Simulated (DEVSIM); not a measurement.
Structure: abrupt In0.49Ga0.51P n-p junction, at 300 K.

```csv
layer (left to right),material,thickness (μm),Nd (cm⁻³),Na (cm⁻³),τn (s),τp (s)
1,In0.49Ga0.51P,16.0,3.6e13,-,1.7e-9,1.7e-9
2,In0.49Ga0.51P,34.0,-,8e15,1.7e-9,1.7e-9
```

Left contact: ohmic. Right contact: ohmic. Voltage is applied to the left contact. Recombination: SRH at mid-gap, Auger. Mobility is constant in doping.

Constants are typed, rounded textbook-type inputs, not results; the design itself was drawn at random and stands for no fabricated device. Values at 300 K.

```csv
parameter,In0.49Ga0.51P
gap (eV),1.89
affinity (eV),4
permittivity,11.8
Nc (cm⁻³),9e17
Nv (cm⁻³),1.3e19
μn (cm²/Vs),1500
μp (cm²/Vs),80
Cn (cm⁶/s),3e-30
Cp (cm⁶/s),3e-30
```

Simulated with DEVSIM: 1D drift-diffusion, Boltzmann statistics, complete ionisation; no tunnelling, impact ionisation, image-force lowering or self-heating.

Problem. Tabulate band edges, carrier densities and field at zero bias.

Solution. Energies count from the Fermi level of the right contact; mesh points crowd at the junctions.

```json
[
 {"x (μm)": "0.000", "Ec (eV)": "0.262", "Ev (eV)": "-1.628", "n (cm⁻³)": "3.6e13", "p (cm⁻³)": "< 1e2", "field (V/cm)": "≈ 0"},
 {"x (μm)": "0.04528", "Ec (eV)": "0.262", "Ev (eV)": "-1.628", "n (cm⁻³)": "3.6e13", "p (cm⁻³)": "< 1e2", "field (V/cm)": "≈ 0"},
 {"x (μm)": "0.1840", "Ec (eV)": "0.262", "Ev (eV)": "-1.628", "n (cm⁻³)": "3.6e13", "p (cm⁻³)": "< 1e2", "field (V/cm)": "≈ 0"},
 {"x (μm)": "0.5755", "Ec (eV)": "0.262", "Ev (eV)": "-1.628", "n (cm⁻³)": "3.6e13", "p (cm⁻³)": "< 1e2", "field (V/cm)": "≈ 0"},
 {"x (μm)": "2.571", "Ec (eV)": "0.262", "Ev (eV)": "-1.628", "n (cm⁻³)": "3.6e13", "p (cm⁻³)": "< 1e2", "field (V/cm)": "≈ 0"},
 {"x (μm)": "7.452", "Ec (eV)": "0.264", "Ev (eV)": "-1.626", "n (cm⁻³)": "3.3e13", "p (cm⁻³)": "< 1e2", "field (V/cm)": "28"},
 {"x (μm)": "13.00", "Ec (eV)": "0.739", "Ev (eV)": "-1.151", "n (cm⁻³)": "350000", "p (cm⁻³)": "< 1e2", "field (V/cm)": "2200"},
 {"x (μm)": "15.33", "Ec (eV)": "1.406", "Ev (eV)": "-0.484", "n (cm⁻³)": "< 1e2", "p (cm⁻³)": "9.6e10", "field (V/cm)": "3500"},
 {"x (μm)": "15.78", "Ec (eV)": "1.572", "Ev (eV)": "-0.318", "n (cm⁻³)": "< 1e2", "p (cm⁻³)": "6.0e13", "field (V/cm)": "3800"},
 {"x (μm)": "15.94", "Ec (eV)": "1.638", "Ev (eV)": "-0.252", "n (cm⁻³)": "< 1e2", "p (cm⁻³)": "7.7e14", "field (V/cm)": "4600"},
 {"x (μm)": "16.00", "Ec (eV)": "1.665", "Ev (eV)": "-0.225", "n (cm⁻³)": "< 1e2", "p (cm⁻³)": "2.1e15", "field (V/cm)": "5700"},
 {"x (μm)": "16.06", "Ec (eV)": "1.689", "Ev (eV)": "-0.201", "n (cm⁻³)": "< 1e2", "p (cm⁻³)": "5.5e15", "field (V/cm)": "2000"},
 {"x (μm)": "16.23", "Ec (eV)": "1.699", "Ev (eV)": "-0.191", "n (cm⁻³)": "< 1e2", "p (cm⁻³)": "7.9e15", "field (V/cm)": "55"},
 {"x (μm)": "16.71", "Ec (eV)": "1.699", "Ev (eV)": "-0.191", "n (cm⁻³)": "< 1e2", "p (cm⁻³)": "8.0e15", "field (V/cm)": "≈ 0"},
 {"x (μm)": "19.05", "Ec (eV)": "1.699", "Ev (eV)": "-0.191", "n (cm⁻³)": "< 1e2", "p (cm⁻³)": "8.0e15", "field (V/cm)": "≈ 0"},
 {"x (μm)": "25.21", "Ec (eV)": "1.699", "Ev (eV)": "-0.191", "n (cm⁻³)": "< 1e2", "p (cm⁻³)": "8.0e15", "field (V/cm)": "≈ 0"},
 {"x (μm)": "39.15", "Ec (eV)": "1.699", "Ev (eV)": "-0.191", "n (cm⁻³)": "< 1e2", "p (cm⁻³)": "8.0e15", "field (V/cm)": "≈ 0"},
 {"x (μm)": "46.41", "Ec (eV)": "1.699", "Ev (eV)": "-0.191", "n (cm⁻³)": "< 1e2", "p (cm⁻³)": "8.0e15", "field (V/cm)": "≈ 0"},
 {"x (μm)": "49.16", "Ec (eV)": "1.699", "Ev (eV)": "-0.191", "n (cm⁻³)": "< 1e2", "p (cm⁻³)": "8.0e15", "field (V/cm)": "≈ 0"},
 {"x (μm)": "49.72", "Ec (eV)": "1.699", "Ev (eV)": "-0.191", "n (cm⁻³)": "< 1e2", "p (cm⁻³)": "8.0e15", "field (V/cm)": "≈ 0"},
 {"x (μm)": "49.92", "Ec (eV)": "1.699", "Ev (eV)": "-0.191", "n (cm⁻³)": "< 1e2", "p (cm⁻³)": "8.0e15", "field (V/cm)": "≈ 0"},
 {"x (μm)": "50.00", "Ec (eV)": "1.699", "Ev (eV)": "-0.191", "n (cm⁻³)": "< 1e2", "p (cm⁻³)": "8.0e15", "field (V/cm)": "≈ 0"}
]
```
